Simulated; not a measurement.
Abridged output:

```
Relaxation: its limit of steps is 50 (relax.max_steps)
Pseudopotential: Pt, paw, valence charge 18
Pseudopotential: S, paw, valence charge 6
Crystal: 3 atoms, lattice volume = 47.370 Å³
Basis set: ecut = 420 eV, 921 PW (Γ), exchange–correlation on 48×48×60 points (8 copies of the dense FFT grid, shifted against one another)
Bands: 19, of which v1, the nominal top of the filled ones, is band 15 counted from 1 (14 counted from 0)
Symmetry: 12 space group operations
k-points: 460 of 4693
Functional: x = pbesol(κ = 0.804, μ = 0.12345679012345678), c = pbesol(β = 0.046)
SCF iter   1: F=—  HF=-14156.082560 eV  |F-HF|=—  |Δ(HF+E_count)|=         —  Δρ=5.04e-3  dr2=1.26e-2  ethr=1.77e-3  ⟨swp⟩=5.0  Hψ=42299  notcnv=0
SCF iter   2: F=—  HF=-14156.080889 eV  |F-HF|=—  |Δ(HF+E_count)|=   1.67e-3  Δρ=2.95e-3  dr2=4.40e-3  ethr=4.19e-5  ⟨swp⟩=1.7  Hψ=13633  notcnv=0
SCF 1 converged in 9 iterations: F = -14156.079872 eV  dr2 = 2.80e-11
relax step   1: F+E_penalty+E_count = -14156.07987177 eV  Δ(F+E_penalty+E_count) = +0.000e0 eV  max|allowed force component| = 1.826e-1 eV/Å  Δτ_max = 0.0000 Å  (9 SCF iters, accepted)
Crystal: 3 atoms, lattice volume = 47.370 Å³
SCF iter   1: F=—  HF=-14156.082364 eV  |F-HF|=—  |Δ(HF+E_count)|=         —  Δρ=1.50e-3  dr2=1.16e-3  ethr=3.71e-6  ⟨swp⟩=2.0  Hψ=32842  notcnv=0
SCF iter   2: F=—  HF=-14156.082147 eV  |F-HF|=—  |Δ(HF+E_count)|=   2.17e-4  Δρ=6.78e-4  dr2=1.41e-4  ethr=3.71e-6  ⟨swp⟩=2.2  Hψ=11916  notcnv=0
SCF 2 converged in 8 iterations: F = -14156.082100 eV  dr2 = 1.78e-11
relax step   2: F+E_penalty+E_count = -14156.08209951 eV  Δ(F+E_penalty+E_count) = -2.228e-3 eV  max|allowed force component| = 1.334e-2 eV/Å  Δτ_max = 0.0132 Å  (8 SCF iters, accepted)
Crystal: 3 atoms, lattice volume = 47.370 Å³
SCF iter   1: F=—  HF=-14156.082115 eV  |F-HF|=—  |Δ(HF+E_count)|=         —  Δρ=1.03e-4  dr2=5.45e-6  ethr=1.78e-7  ⟨swp⟩=2.2  Hψ=20496  notcnv=0
SCF iter   2: F=—  HF=-14156.082112 eV  |F-HF|=—  |Δ(HF+E_count)|=   3.46e-6  Δρ=4.57e-5  dr2=6.42e-7  ethr=1.82e-8  ⟨swp⟩=1.0  Hψ=12420  notcnv=0
SCF 3 converged in 6 iterations: F = -14156.082112 eV  dr2 = 4.48e-11
relax step   3: F+E_penalty+E_count = -14156.08211159 eV  Δ(F+E_penalty+E_count) = -1.208e-5 eV  max|allowed force component| = 1.333e-4 eV/Å  Δτ_max = 0.0009 Å  (6 SCF iters, accepted)
SCF converged after 6 iterations
Free energy (F): -14156.082112 eV
Internal energy: -14156.070871 eV  (E = F + TS)
E sigma→0 (E₀):  -14156.076492 eV
Entropy (-TS):   -0.011240 eV (-3.747 meV/atom)
Fermi energy:    13.985165 eV
  E_disp       = -1.263558  (pairwise vdW)
--- Forces (eV/Å), atoms counted from 1 ---
  atom   1  Pt    -0.00000000    -0.00000000     0.00000000
  atom   2  S     -0.00000000     0.00000000    -0.00013332
  atom   3  S      0.00000000    -0.00000000     0.00013332
--- Stress (GPa, compression-positive) ---
        2.012229      -0.000000      -0.000000
       -0.000000       2.012229       0.000000
       -0.000000       0.000000       0.955260
  P = ⅓ Tr σ = 1.6599 GPa (16.599 kbar)
--- Relaxed structure (3 steps of the walk, 3 accepted, 0 SCFs on fresh bases) ---
  atoms:
    - { symbol: Pt, position: [-4.1430140495284617e-35, -1.1816836813494275e-34, 0.0] }
    - { symbol: S, position: [0.3333333333333333, 0.6666666666666666, 0.27418076186613644] }
    - { symbol: S, position: [0.6666666666666665, 0.3333333333333333, 0.7258192381338635] }
```

Problem. What was computed, and what are the main results?

Solution. PtS2, 3 atoms in the cell, with PBEsol-D3(BJ)/PAW, without spin-orbit coupling. The last SCF converged to F = -14156.082112 eV, or -4718.6940 eV per atom, at a pressure of 1.66 GPa. The total energy compares only with runs of the same code, potentials and settings.

The cells carry an imposed strain or load. Whether these cells are dynamically stable was not tested. The final runs are not spin-polarised. The cell was made from PtS$_{2}$ in the CdI2 type structure (space group P-3m1, No. 164; layered) by this change: isotropic strain −0.50 %, counted from the cell relaxed at this level. That relaxed cell has c = 4.38 Å, where the relaxation had started from 5.04 Å: PBEsol-D3(BJ) pulls the layers much too close together, so this is not the layer spacing of real PtS2. Here only the atoms were relaxed, in the fixed strained cell.

Keys are those of the program.
